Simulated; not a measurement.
Data:

End structure of the (111)B surface of zinc-blende InP, P-terminated, 2x2 with 3 H on 4 top atoms (bottom of the slab: 3 H on 4 bottom sites):

```yaml
crystal:
  lattice:
    - [8.42871, 0.00000, 0.00000]
    - [-4.21436, 7.29948, 0.00000]
    - [0.00000, 0.00000, 30.50000]
  atoms:
    - { symbol: In, position: [0.32885, 0.17115, 0.31866] }
    - { symbol: In, position: [0.84222, 0.17114, 0.31866] }
    - { symbol: In, position: [0.32886, 0.65778, 0.31866] }
    - { symbol: In, position: [0.83326, 0.66674, 0.33978] }
    - { symbol: P, position: [0.16665, 0.33335, 0.35141] }
    - { symbol: P, position: [0.66173, 0.32355, 0.35024] }
    - { symbol: P, position: [0.17645, 0.83827, 0.35024] }
    - { symbol: P, position: [0.66169, 0.83831, 0.35023] }
    - { symbol: In, position: [0.16667, 0.33333, 0.43523] }
    - { symbol: In, position: [0.66667, 0.33333, 0.43523] }
    - { symbol: In, position: [0.16667, 0.83333, 0.43523] }
    - { symbol: In, position: [0.66667, 0.83333, 0.43523] }
    - { symbol: P, position: [0.00000, 0.00000, 0.46343] }
    - { symbol: P, position: [0.50000, 0.00000, 0.46343] }
    - { symbol: P, position: [0.00000, 0.50000, 0.46343] }
    - { symbol: P, position: [0.50000, 0.50000, 0.46343] }
    - { symbol: In, position: [0.99798, 0.99860, 0.54774] }
    - { symbol: In, position: [0.50083, 0.99917, 0.54786] }
    - { symbol: In, position: [0.99975, 0.50025, 0.54864] }
    - { symbol: In, position: [0.50140, 0.50202, 0.54774] }
    - { symbol: P, position: [0.33324, 0.16676, 0.57503] }
    - { symbol: P, position: [0.83289, 0.16565, 0.57667] }
    - { symbol: P, position: [0.33435, 0.66711, 0.57667] }
    - { symbol: P, position: [0.83281, 0.66719, 0.57695] }
    - { symbol: In, position: [0.33336, 0.16664, 0.65914] }
    - { symbol: In, position: [0.82004, 0.14024, 0.66137] }
    - { symbol: In, position: [0.35976, 0.67996, 0.66137] }
    - { symbol: In, position: [0.82008, 0.67992, 0.66161] }
    - { symbol: P, position: [0.16478, 0.33522, 0.68308] }
    - { symbol: P, position: [0.67033, 0.33513, 0.68322] }
    - { symbol: P, position: [0.16487, 0.82967, 0.68322] }
    - { symbol: P, position: [0.66647, 0.83353, 0.70099] }
    - { symbol: H, position: [0.33267, 0.16733, 0.26168] }
    - { symbol: H, position: [0.83462, 0.16738, 0.26169] }
    - { symbol: H, position: [0.33262, 0.66538, 0.26169] }
    - { symbol: H, position: [0.17035, 0.32965, 0.72976] }
    - { symbol: H, position: [0.65890, 0.32895, 0.72989] }
    - { symbol: H, position: [0.17105, 0.84110, 0.72989] }
```

Set-up: 38 atoms, 14.4 Å thick at the start with caps and adatoms; mesh 3x3x1; 0.025 eV smearing; dipole correction on; single point; on the structure that PBE left under its start's symmetry; no spin, no spin-orbit, no U.

Task: Estimate the gap of the slab on its k-mesh that r2SCAN, at the PBE geometry returns for this input.

Result: 1.40 eV

Task: Estimate the highest filled level below the top vacuum level that r2SCAN, at the PBE geometry returns for this input.

Result: 4.97 eV
